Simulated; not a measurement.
Take Au in the fcc (Cu type) structure (space group Fm-3m, No. 225; a = 4.158 Å; relaxed with 0.1 eV smearing) as the base. Axes: x, y, z lie along the cube axes.

Method: PBE, PAW, cutoff 420 eV, scalar-relativistic without spin-orbit coupling.

Strains are applied to the cell and any free atomic positions relax.

One change was made to it. Results:

```json
[
 {"quantity": "energy relative to the base (free energy F)", "base": "0 meV/atom", "after": "+3.5 meV/atom"},
 {"quantity": "pressure (mean of the normal stresses, compression positive)", "base": "0.0 GPa", "after": "3.0 GPa"}
]
```

Question: Which change produced these results?
A. uniaxial strain ε_zz = −1.50 %
B. uniaxial strain ε_zz = −1.00 %
C. uniaxial strain ε_zz = −2.00 %

Answer: C, uniaxial strain ε_zz = −2.00 %. For comparison, the energy relative to the base in the other runs: uniaxial strain ε_zz = −1.50 % gives +2.0 meV/atom; uniaxial strain ε_zz = −1.00 % gives +0.9 meV/atom.

Stability against distortions was not tested.
